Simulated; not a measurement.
Response to strain in hypothetical CsCl type InP

The parent structure is InP in the CsCl type structure (space group Pm-3m, No. 221; a hypothetical phase, not in the database extracts checked; relaxed with 0.1 eV smearing).

```
InP
1.0
    3.38801     0.00000     0.00000
    0.00000     3.38801     0.00000
    0.00000     0.00000     3.38801
In P
1 1
Cartesian
  0.00000   0.00000   0.00000
  1.69401   1.69401   1.69401
```

Cartesian axes are those of the cell as printed.

Strains are applied to the cell and any free atomic positions relax; under biaxial strain the out-of-plane vector relaxes too; under stress the whole cell relaxes.

All numbers come from PBEsol, no spin-orbit coupling.

Notes on the quantities. energy relative to the base: free energy F.

| case | volume per atom | energy relative to the base | space group |
|---|---|---|---|
| base | 19.44 Å³ | 0 meV/atom | Pm-3m (No. 221) |
| biaxial strain +1.61 %, plane normal [001], relaxed out of plane | 19.47 Å³ | +0.4 meV/atom | P4/mmm (No. 123) |
| biaxial strain +1.64 %, plane normal [111], relaxed out of plane | 19.67 Å³ | +2.2 meV/atom | R-3m (No. 166) |
| uniaxial strain ε_yy = +2.37 % | 19.91 Å³ | +2.7 meV/atom | P4/mmm (No. 123) |
| uniaxial strain ε_zz = −2.58 % | 18.94 Å³ | +3.5 meV/atom | P4/mmm (No. 123) |
| uniaxial stress, 0.5 GPa tension along z | 19.50 Å³ | +0.5 meV/atom | P4/mmm (No. 123) |
| uniaxial stress, 2 GPa compression along z | 19.45 Å³ | +2.3 meV/atom | P4/mmm (No. 123) |

Under 2 GPa compression the cell distorts strongly, to a = b = 3.61 Å and c = 2.99 Å from the cubic 3.39 Å, so that row is not a small-strain elastic response. Under uniaxial strain the other cell strains are held at zero. Beyond what the load breaks, stability against distortions was not tested. The final runs are not spin-polarised.
